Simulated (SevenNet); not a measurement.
Antifluorite Li2Te

Computed with the machine-learned potential SevenNet-l3i5 (trained on PBE and PBE+U data).

Cell (relaxed at this level):

Space group Fm-3m (No. 225); a = 6.5162 Å, b = 6.5162 Å, c = 6.5162 Å, α = 90.00°, β = 90.00°, γ = 90.00°

| atom | site | symmetry | x | y | z |
|---|---|---|---|---|---|
| Li | 8c | -43m | 0.2500 | 0.2500 | 0.2500 |
| Te | 4a | m-3m | 0.0000 | 0.0000 | 0.0000 |
(The calculation used a cell of 3 atoms; values per cell refer to that cell.)

| Quantity | Result |
|---|---|
| equilibrium lattice constant a | 6.516 Å |
| volume per atom | 23.06 Å³/atom |

Measured, for comparison: lattice constant a 6.517 Å, equilibrium volume per atom 23.06 Å³/atom (temperature not stated, no zero-point or thermal correction; as tabulated in Syrotyuk et al. (2015), arXiv:1510.06546). Computed (rounded) less measured: lattice constant a 0.0 %, equilibrium volume per atom 0.0 %.

A machine-learned potential is trained on density-functional data: it inherits that level's misses and adds fitting errors of its own.
